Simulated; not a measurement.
ZnSe under load (space group I-4m2), PBE with spin-orbit coupling, rigid bands run with an electronic-structure code. Condition of this run: uniaxial stress along [001] of -0.8 GPa (compression positive) (the target of the relaxation). Band gap 1.19 eV, N_c = 8.20e17 cm⁻³ and N_v = 1.19e19 cm⁻³ at 300 K, conductivity masses along y (a = (0.00, 2.80, 2.86) Å; b = (2.80, 0.00, 2.86) Å; c = (2.80, 2.80, 0.00) Å) of 0.107 mₑ (electrons) and 0.614 mₑ (holes). Take k_BT = 0.02585 eV.

What thermal injection velocity √(2k_BT/πm) limits a ballistic channel along the direction named?

1.64e7 cm/s for electrons and 6.87e6 cm/s for holes, a ratio of √(m_h/m_e) = 2.40, for dilute carriers.

Find the intrinsic carrier density and the intrinsic Fermi level.

n_i = √(N_c N_v) exp(−E_g/2k_BT) = 3.12e18 × exp(−23.02) = 3.1e8 cm⁻³. The level lies (k_BT/2) ln(N_v/N_c) = 35 meV from mid-gap (positive towards the conduction band). Each 0.1 eV added to the gap lowers n_i by a factor of 6.9.

A film of it is 3 nm thick, with its normal along the direction named. Estimate the confinement energies in an infinite well.

ħ²π²/(2m t²) = 0.376 eV·nm²/(m/mₑ × t²) gives 390 meV for electrons and 68.0 meV for holes, so the gap would widen to about 1.65 eV. Finite barriers and nonparabolic bands lower this, and with several valleys or bands the heaviest mass along the normal sets the lowest level, not this average.

Rigid bands with the computed gap, which PBE makes much too small, so that n_i comes out orders of magnitude above that of real ZnSe; masses take one relaxation time for all states. Geometry: cell and atoms relaxed with PBEsol.
